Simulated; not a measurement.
Σ29 (001) twist, annealed from start 2, in Al (fcc)

Prepared with LAMMPS with Mendelev's EAM (Al_mm.eam.fs): 40 ps at 600 K, cooling over 40 ps and minimisation with the cell free along the normal, at the potential's lattice parameter; then scaled to the PBE one. Geometry as solved with PBE, support functions at accuracy medium on the grid of 420 eV (unnamed code).

```xyz
420
Lattice="15.39 0.00 0.00 0.00 15.39 0.00 0.00 0.00 32.50" Properties=species:S:1:pos:R:3 pbc="T T T"
Al    10.50    13.98    31.62
Al     5.04     0.90     0.90
Al    10.31     3.06     1.01
Al    11.29     0.45     1.04
Al    14.04     1.48     1.07
Al     0.26     5.18     1.06
Al     1.32     2.54     0.93
Al     3.95     3.56     0.95
Al     5.57     7.26     0.85
Al     9.22     5.68     0.86
Al    11.02     4.81    31.43
Al    14.47     7.88     0.85
Al     2.16     4.64    31.43
Al     2.92     6.21     1.01
Al     8.19     8.32     1.05
Al     9.60     8.11    31.30
Al    10.89     9.40     0.95
Al     0.61     8.94    31.22
Al     1.83     8.87     1.08
Al     7.11    10.96     0.99
Al     9.76    12.03     1.08
Al    13.49    10.57     1.15
Al    15.10    14.18     1.03
Al     0.71    11.52     1.10
Al     4.50     9.84     1.12
Al     6.15    13.66     1.07
Al     8.71    14.69     1.03
Al    12.42    13.11     0.99
Al     2.35    15.26     1.06
Al     9.46     1.20     2.98
Al    12.18     2.25     3.04
Al    14.84     3.31     3.04
Al    14.03     1.43     5.04
Al     0.52     0.66     3.03
Al     3.16     1.70     3.01
Al     5.82     2.76     2.88
Al     8.42     3.82     2.89
Al    11.10     4.87     3.05
Al    13.76     5.98     3.01
Al     5.01     0.90     4.99
Al     7.64     1.97     4.99
Al    10.29     3.02     5.02
Al    12.98     4.08     5.04
Al     0.25     5.15     5.04
Al     2.11     4.35     3.02
Al     4.79     5.40     2.91
Al     7.37     6.42     2.89
Al    10.05     7.52     3.04
Al    12.70     8.62     3.01
Al    15.35     9.65     3.03
Al     1.31     2.50     5.04
Al     3.99     3.56     4.99
Al     6.61     4.60     4.97
Al     9.25     5.65     4.98
Al    11.91     6.73     5.03
Al    14.57     7.82     5.03
Al     1.02     7.04     3.01
Al     3.68     8.03     3.07
Al     6.34     9.09     3.05
Al     9.00    10.17     3.01
Al    11.64    11.26     3.06
Al    14.30    12.35     3.09
Al     2.91     6.18     5.00
Al     5.55     7.25     5.01
Al     8.20     8.30     5.02
Al    10.85     9.38     5.02
Al    13.51    10.46     5.05
Al     2.60    10.73     3.02
Al     5.27    11.78     2.98
Al     7.93    12.84     3.06
Al    10.59    13.91     3.06
Al    13.22    14.95     3.02
Al     1.83     8.87     5.03
Al     4.48     9.92     5.02
Al     7.12    10.97     5.03
Al     9.78    12.03     5.05
Al    12.45    13.10     5.06
Al    15.11    14.18     5.04
Al     1.59    13.35     3.01
Al     4.22    14.40     2.99
Al     6.87     0.16     2.95
Al     0.76    11.51     5.03
Al     3.43    12.56     5.02
Al     6.06    13.64     5.01
Al     8.72    14.68     5.04
Al    11.36     0.38     5.02
Al     2.37    15.22     5.02
Al     9.52     1.15     7.04
Al    12.18     2.21     7.04
Al    14.84     3.28     7.05
Al    14.04     1.41     9.07
Al     0.52     0.63     7.05
Al     3.17     1.69     7.04
Al     5.81     2.74     7.03
Al     8.46     3.80     7.03
Al    11.11     4.87     7.04
Al    13.78     5.94     7.04
Al     5.01     0.88     9.08
Al     7.67     1.95     9.07
Al    10.32     3.00     9.08
Al    12.98     4.07     9.07
Al     0.25     5.13     9.07
Al     2.10     4.35     7.04
Al     4.75     5.39     7.04
Al     7.40     6.45     7.03
Al    10.05     7.52     7.05
Al    12.72     8.59     7.05
Al    15.36     9.66     7.05
Al     1.32     2.47     9.08
Al     3.96     3.54     9.09
Al     6.61     4.60     9.08
Al     9.27     5.65     9.08
Al    11.92     6.72     9.06
Al    14.58     7.80     9.05
Al     1.05     7.01     7.04
Al     3.69     8.06     7.05
Al     6.34     9.11     7.04
Al     8.99    10.17     7.04
Al    11.66    11.23     7.06
Al    14.32    12.31     7.05
Al     2.90     6.19     9.08
Al     5.55     7.24     9.07
Al     8.21     8.30     9.08
Al    10.86     9.36     9.06
Al    13.53    10.44     9.07
Al     2.62    10.70     7.06
Al     5.27    11.77     7.04
Al     7.92    12.82     7.05
Al    10.59    13.89     7.06
Al    13.25    14.96     7.05
Al     1.84     8.85     9.07
Al     4.49     9.91     9.07
Al     7.13    10.95     9.08
Al     9.78    12.02     9.07
Al    12.46    13.08     9.06
Al    15.11    14.14     9.06
Al     1.57    13.34     7.05
Al     4.21    14.42     7.05
Al     6.85     0.09     7.04
Al     0.78    11.50     9.07
Al     3.43    12.55     9.08
Al     6.07    13.61     9.09
Al     8.72    14.68     9.08
Al    11.39     0.36     9.08
Al     2.37    15.20     9.06
Al     9.51     1.15    11.09
Al    12.17     2.22    11.11
Al    14.84     3.27    11.07
Al    14.06     1.40    13.04
Al     0.53     0.60    11.08
Al     3.17     1.65    11.13
Al     5.82     2.72    11.12
Al     8.47     3.80    11.15
Al    11.12     4.85    11.10
Al    13.78     5.93    11.07
Al     5.02     0.85    13.16
Al     7.68     1.98    13.20
Al    10.31     3.02    13.19
Al    13.00     4.07    13.09
Al     0.27     5.12    13.05
Al     2.12     4.32    11.09
Al     4.77     5.38    11.11
Al     7.43     6.43    11.11
Al    10.07     7.47    11.09
Al    12.73     8.57    11.07
Al    15.38     9.66    11.10
Al     1.30     2.43    13.09
Al     3.99     3.52    13.12
Al     6.66     4.55    13.22
Al     9.29     5.60    13.21
Al    11.94     6.70    13.10
Al    14.59     7.79    13.03
Al     1.07     6.99    11.09
Al     3.70     8.05    11.08
Al     6.34     9.09    11.10
Al     9.01    10.15    11.06
Al    11.66    11.21    11.07
Al    14.34    12.29    11.08
Al     2.92     6.17    13.12
Al     5.56     7.20    13.10
Al     8.22     8.28    13.09
Al    10.87     9.35    13.05
Al    13.53    10.44    13.07
Al     2.62    10.70    11.10
Al     5.27    11.76    11.13
Al     7.92    12.82    11.09
Al    10.59    13.87    11.07
Al    13.26    14.93    11.09
Al     1.85     8.85    13.11
Al     4.48     9.90    13.11
Al     7.15    10.92    13.09
Al     9.80    12.00    13.05
Al    12.48    13.05    13.06
Al    15.14    14.10    13.12
Al     1.57    13.33    11.09
Al     4.21    14.40    11.11
Al     6.87     0.10    11.13
Al     0.78    11.52    13.15
Al     3.39    12.55    13.16
Al     6.04    13.64    13.15
Al     8.73    14.67    13.10
Al    11.36     0.35    13.02
Al     2.35    15.15    13.15
Al     9.51     1.14    15.13
Al    10.61    13.82    15.05
Al    14.51     1.80    17.27
Al     0.49     0.46    15.16
Al     4.07    14.32    15.21
Al     5.77     2.70    15.22
Al     6.95     0.16    15.24
Al    11.21     4.81    15.28
Al    14.87     3.25    15.04
Al     2.11     4.31    15.07
Al     4.87     5.27    15.29
Al     7.43     6.39    15.17
Al    10.10     7.50    15.07
Al    12.99     5.43    17.48
Al    14.39     8.02    17.18
Al    13.86     5.95    15.06
Al     3.71     8.04    15.03
Al     4.55     9.78    17.00
Al     6.38     9.06    15.06
Al    11.69    11.17    15.02
Al    12.75     8.58    15.04
Al    15.36     9.61    15.02
Al     5.30    11.74    15.13
Al     7.96    12.79    15.06
Al     7.16    10.91    17.11
Al    14.36    12.36    15.23
Al     2.56    10.83    15.20
Al     3.13     1.66    15.08
Al     1.10    13.46    17.00
Al     9.04    10.12    15.10
Al     3.44     3.38    17.32
Al     2.95     6.18    17.01
Al     6.25    13.66    17.05
Al     9.83    11.94    17.01
Al     1.15     2.63    19.22
Al     0.39     4.61    17.25
Al     1.02     6.96    15.16
Al     1.87     8.86    17.00
Al     3.65    12.44    17.35
Al     4.99     0.81    17.14
Al    11.71     2.97    17.56
Al    15.27    10.85    17.38
Al    13.79    14.37    17.40
Al    10.21     6.26    17.52
Al    11.17     9.26    17.20
Al    12.61    11.87    17.43
Al    13.19    14.96    14.93
Al     8.24     8.23    17.05
Al    11.39     0.35    16.99
Al    12.26     2.21    15.05
Al     5.61     7.22    17.21
Al     6.77     9.15    19.18
Al     8.09    12.53    19.17
Al     8.73    10.26    21.24
Al     0.07    15.33    19.30
Al     3.89     1.60    19.43
Al     2.20     5.22    19.35
Al     3.49     7.88    19.16
Al     4.31    10.68    19.44
Al     5.33    13.38    19.47
Al     3.08     3.43    21.32
Al     4.09     6.02    21.29
Al     5.11     8.67    21.31
Al     6.22    11.38    21.26
Al     7.24    14.09    21.36
Al    13.84     3.59    19.32
Al    14.97     6.30    19.31
Al     0.60     8.95    19.35
Al     1.67    11.66    19.27
Al     2.73    14.32    19.31
Al     2.00     0.76    17.40
Al    14.62     1.76    21.29
Al     0.35     4.41    21.30
Al     1.44     7.12    21.29
Al     2.45     9.78    21.30
Al     3.48    12.48    21.38
Al     4.71    15.25    21.40
Al    11.03     4.64    19.54
Al    12.24     7.36    19.25
Al    13.34     9.92    19.21
Al    14.45    12.64    19.38
Al    13.09     5.49    21.29
Al    14.12     8.11    21.30
Al    15.19    10.79    21.31
Al     0.86    13.48    21.32
Al     1.88     0.76    21.32
Al     9.56     8.30    19.38
Al    10.64    10.96    19.36
Al    11.22    13.82    19.00
Al    12.75     0.93    19.30
Al    10.26     6.46    21.38
Al    11.48     9.14    21.32
Al    12.53    11.81    21.24
Al    13.55    14.45    21.25
Al     8.92    14.57    17.20
Al     7.72     7.57    21.35
Al     9.83    12.91    21.28
Al    10.88     0.17    21.26
Al    11.92     2.74    21.30
Al     5.92     6.73    23.26
Al     6.94     9.44    23.32
Al     8.04    12.17    23.32
Al     8.80    10.22    25.29
Al    -0.01    15.30    23.28
Al     1.15     2.59    23.30
Al     2.24     5.25    23.30
Al     3.27     7.91    23.32
Al     4.32    10.60    23.28
Al     5.39    13.23    23.31
Al     3.08     3.40    25.30
Al     4.19     5.94    25.29
Al     5.11     8.72    25.30
Al     6.16    11.38    25.30
Al     7.28    14.14    25.32
Al    13.80     3.62    23.30
Al    14.97     6.29    23.28
Al     0.59     8.96    23.30
Al     1.62    11.61    23.31
Al     2.71    14.31    23.33
Al     3.81     1.60    23.34
Al    14.59     1.76    25.28
Al     0.36     4.43    25.29
Al     1.43     7.08    25.29
Al     2.48     9.78    25.28
Al     3.51    12.43    25.30
Al     4.68    15.16    25.27
Al    11.14     4.62    23.29
Al    12.26     7.30    23.31
Al    13.33     9.97    23.28
Al    14.37    12.60    23.30
Al    13.09     5.46    25.29
Al    14.16     8.10    25.31
Al    15.18    10.76    25.29
Al     0.81    13.47    25.30
Al     1.86     0.73    25.29
Al     9.57     8.39    23.30
Al    10.66    10.99    23.26
Al    11.70    13.66    23.28
Al    12.74     0.94    23.29
Al    10.28     6.45    25.23
Al    11.46     9.15    25.30
Al    12.51    11.79    25.28
Al    13.54    14.47    25.28
Al     9.06    14.86    23.27
Al     7.70     7.47    25.29
Al     9.88    12.85    25.29
Al    10.80     0.24    25.29
Al    11.87     2.79    25.27
Al     5.92     6.70    27.37
Al     6.97     9.42    27.30
Al     8.02    12.15    27.28
Al     8.77    10.21    29.41
Al    -0.02    15.32    27.31
Al     1.14     2.57    27.25
Al     2.27     5.24    27.29
Al     3.29     7.88    27.28
Al     4.35    10.58    27.30
Al     5.38    13.26    27.28
Al     3.15     3.36    29.18
Al     4.09     5.96    29.37
Al     5.13     8.64    29.29
Al     6.23    11.35    29.30
Al     7.20    14.10    29.23
Al    13.81     3.58    27.28
Al    14.98     6.23    27.31
Al     0.63     8.95    27.29
Al     1.62    11.60    27.28
Al     2.71    14.31    27.28
Al     3.85     1.55    27.24
Al    14.43     1.74    29.40
Al     0.44     4.34    29.25
Al     1.48     7.04    29.36
Al     2.48     9.73    29.26
Al     3.51    12.43    29.17
Al     4.67    15.36    29.35
Al    11.07     4.67    27.17
Al    12.26     7.24    27.31
Al    13.33     9.94    27.28
Al    14.37    12.56    27.25
Al    13.11     5.31    29.34
Al    14.19     8.09    29.20
Al    15.18    10.77    29.25
Al     0.81    13.46    29.31
Al     1.82     0.78    29.21
Al     9.57     8.31    27.28
Al    10.64    10.96    27.31
Al    11.69    13.66    27.28
Al    12.72     0.93    27.29
Al    10.29     6.32    29.26
Al    11.41     9.11    29.26
Al    12.51    11.77    29.29
Al    13.59    14.35    29.20
Al     9.10    14.88    27.39
Al     7.75     7.53    29.27
Al     9.83    12.86    29.25
Al    10.99     0.20    29.43
Al    11.69     2.87    29.05
Al     6.82     9.19    31.37
Al    10.69    11.02    31.25
Al     8.03    12.44    31.37
Al     0.49     0.60    31.56
Al     3.31     1.73    31.43
Al     3.46     7.87    31.41
Al     4.34    10.65    31.15
Al     5.33    13.32    31.12
Al    14.80     3.38    31.57
Al    15.00     6.22    31.19
Al     3.44    12.52     0.78
Al    14.37    12.49    31.42
Al     1.69    11.60    31.17
Al     2.73    14.27    31.12
Al    12.97     4.15     0.99
Al    11.85     6.69     1.10
Al    12.35     7.28    31.11
Al    13.31     9.86    31.16
Al    12.14     2.25    31.58
Al    13.15    15.08    31.66
```
